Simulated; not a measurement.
The reference is NaI in the CsCl type structure (space group Pm-3m, No. 221; a = 4.040 Å; a hypothetical phase, not in the database extracts checked). Axes: x, y, z lie along the cube axes.

Computed with an electronic-structure code, r2SCAN, PAW, cutoff 500 eV, no spin-orbit coupling.

A first run, uniaxial strain ε_zz = −0.80 %, gives secant values C11 ≈ 55 GPa and C12 ≈ 0.2 GPa from its stress. A second run applies biaxial strain −1.10 %, plane normal [001], relaxed out of plane.

Problem. What does linear elasticity predict for −ε⊥/ε∥ in the second run, and what does the run give?

Solution. Linear elasticity: 2 C12/C11 = 0.01. The run gives 0.01; any difference comes from nonlinear terms at these strains and numerical noise.

No phonon test of stability was made.
